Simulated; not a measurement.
## (MgO)6/(ZnO)6 rock salt (001) superlattice on MgO +1.0% (ZnO held in this type, which need not be the stable form)

A (001) superlattice of 6 layers of MgO and 6 of ZnO (both in the rock salt type), in-plane lattice that of MgO strained by +1 %; the cell holds Mg6O12Zn6 (ZnO held in this type, which need not be the stable form). Offsets are the edge of ZnO less that of MgO.

Levels used, each named beside its values: PBE (plane waves to 420 eV, PAW); HSE06 (plane waves to 420 eV, PAW); HSE06 with spin-orbit coupling (plane waves to 420 eV, PAW). Geometries and values that name no level are of the first. Values not marked SOC have no spin–orbit coupling; PBE gaps are too small against experiment. Its k-point mesh 8×8×1, Fermi–Dirac width 0.01 eV. HSE06 ran on meshes of its own (6×6×1, 7×7×5); its edges and gaps are taken over the mesh and over extra points off it, mostly where PBE has its edges.

```
Quantity                                                                                 Result
------------------------------------------------------------------------  ---------------------
period                                                                                  25.79 Å
in-plane lattice vector                                                                 3.038 Å
strain of bulk MgO held on this lattice, in plane and along the normal    +1.00 %, then -0.65 %
strain of bulk ZnO held on this lattice, in plane and along the normal    -0.78 %, then +1.04 %
PBE gap of the superlattice over the mesh and listed points off it                      1.28 eV
HSE06 gap of the superlattice over the mesh and listed points off it                    2.97 eV
HSE06+SOC gap of the superlattice over the mesh and listed points off it                2.97 eV
valence offset, ZnO less MgO (PBE)                                                     +0.77 eV
valence offset, ZnO less MgO (HSE06 edges on the PBE line-up)                          +0.71 eV
```

```xyz
24
Lattice="3.0378 0.0000 0.0000 0.0000 3.0378 0.0000 0.0000 0.0000 25.7850" Properties=species:S:1:pos:R:3 pbc="T T T"
Mg     0.0000     0.0000    -0.0150
O      1.5189     1.5189     0.0109
Mg     1.5189     1.5189     2.1196
O      0.0000     0.0000     2.1149
Mg     0.0000     0.0000     4.2296
O      1.5189     1.5189     4.2307
Mg     1.5189     1.5189     6.3438
O      0.0000     0.0000     6.3427
Mg     0.0000     0.0000     8.4538
O      1.5189     1.5189     8.4585
Mg     1.5189     1.5189    10.5884
O      0.0000     0.0000    10.5625
Zn     0.0000     0.0000    12.7276
O      1.5189     1.5189    12.7126
Zn     1.5189     1.5189    14.8961
O      0.0000     0.0000    14.8993
Zn     0.0000     0.0000    17.0863
O      1.5189     1.5189    17.0850
Zn     1.5189     1.5189    19.2720
O      0.0000     0.0000    19.2734
Zn     0.0000     0.0000    21.4623
O      1.5189     1.5189    21.4591
Zn     1.5189     1.5189    23.6308
O      0.0000     0.0000    23.6458
```
